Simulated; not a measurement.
Worked calculations on one periodic cell of amorphous Al28O45In2: Al28O45In2, 75 atoms, volume 856.5 Å³, made by a melt-quench on the CHGNet potential and relaxed with DFT. O atoms were pushed apart under 1.9 Å during the dynamics, to hinder bonds among them. It is a model cell: composition and starting density were chosen by hand, and all elements were melted together. Cycles of charging were run to anneal it. All values below come from PBE, scalar-relativistic without spin-orbit coupling (plane waves to 420 eV, PAW). Sampling: a 2×2×2 Γ-centred mesh; Fermi-Dirac width 0.02 eV; no spin polarisation. Its volume was relaxed, its shape was held as a cube, and it stands at a mean pressure of 0.0 GPa with stress components up to 2.5 GPa; the relaxation ran on the zone centre alone. Its density went from a set 3.40 to 3.31 g/cm³. The cell is small and was quenched far faster than a real film, so it is one sample of the glass.

Problem. Count formal charges (Al +3, O -2, In +3). What does the count lead one to expect at the Fermi level, and what does the calculation give?

Solution. 28 × (+3) + 45 × (-2) + 2 × (+3) = 0. The charges balance, so the anion-derived valence states can be full and a gap can open. On this mesh the highest filled and lowest empty level lie 2.89 eV apart, the PBE gap of this cell, with a localised state at one edge or both.

Four energies for an added electron at PBE on the zone centre alone (charged cells in a uniform background, spin-polarised): neutral at the neutral geometry -51874.141 eV; charged at the neutral geometry -51866.100 eV; charged and relaxed -51866.236 eV; neutral at the charged geometry -51873.879 eV.

Problem. Find the two relaxation energies and their sum, the reorganisation energy.

Solution. On charging: -51866.100 − (-51866.236) = 0.136 eV. On discharging: -51873.879 − (-51874.141) = 0.262 eV. The sum is 0.398 eV. The carrier's level spreads over 14 of the 75 atoms' worth, so it counts as partly localised, most on one In atom with neighbours O 2.09 Å, O 2.20 Å, O 2.21 Å, O 2.22 Å, O 2.24 Å (neutral geometry). The values are uncorrected: the image energy of a point charge in this cell, 2.84 × 14.40 / (2 × 9.5) = 2.2 eV before screening, is screened by electrons alone at the fixed geometry and by ions too after relaxing, and the carrier can be spread before it relaxes, so each term can be off by up to that value times 1/ε∞, some tenths of an eV. PBE's self-interaction favours spread-out carriers, so a hybrid can localise more.

Four energies for a hole at PBE on the zone centre alone (charged cells in a uniform background, spin-polarised): neutral at the neutral geometry -51874.141 eV; charged at the neutral geometry -51879.078 eV; charged and relaxed -51879.222 eV; neutral at the charged geometry -51873.701 eV.

Problem. Find the two relaxation energies and their sum, the reorganisation energy.

Solution. On charging: -51879.078 − (-51879.222) = 0.144 eV. On discharging: -51873.701 − (-51874.141) = 0.440 eV. The sum is 0.584 eV. The carrier's level spreads over 4 of the 75 atoms' worth, so it counts as localised, most on one O atom with neighbours Al 1.76 Å, Al 1.86 Å (neutral geometry). The values are uncorrected: the image energy of a point charge in this cell, 2.84 × 14.40 / (2 × 9.5) = 2.2 eV before screening, is screened by electrons alone at the fixed geometry and by ions too after relaxing, and the carrier can be spread before it relaxes, so each term can be off by up to that value times 1/ε∞, some tenths of an eV. PBE's self-interaction favours spread-out carriers, so a hybrid can localise more.
